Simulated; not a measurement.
# ZnSe under load (space group I-4m2): band-edge transport data

Consider the following.

```
ZnSe
1.0
    0.00000     2.94481     2.50387
    2.94481     0.00000     2.50387
    2.94481     2.94481     0.00000
Zn Se
1 1
Cartesian
  0.00000   0.00000   0.00000
  1.47241   1.47241   1.25194
```

Computed with PBE with spin-orbit coupling, rigid bands (plane waves, PAW). Condition of this run: uniaxial stress along [001] of 4 GPa (compression positive) (the target of the relaxation). How the cell was made: cell and atoms relaxed with PBEsol, then loaded as said.

| Item | Value |
|---|---|
| band gap | 1.06 eV |
| electron conductivity mass (300 K, dilute) | 0.111 (x), 0.111 (y), 0.101 (z) mₑ |
| hole conductivity mass (300 K, dilute) | 0.62 (x), 0.62 (y), 0.186 (z) mₑ |
| effective density of states N_c (300 K) | 8.4e17 cm⁻³ |
| effective density of states N_v (300 K) | 5.9e18 cm⁻³ |
| density-of-states mass, electrons | 0.104 mₑ |
| density-of-states mass, holes | 0.38 mₑ |
| Seebeck coefficient, n-type 1e19 cm⁻³, 300 K | -68 μV/K |
| Seebeck coefficient, p-type 1e19 cm⁻³, 300 K | 195 μV/K |

Rigid bands; masses and Seebeck coefficients take one relaxation time τ for all states and one kind of carrier; polarons and phonon drag are left out. Geometry: cell and atoms relaxed with PBEsol.
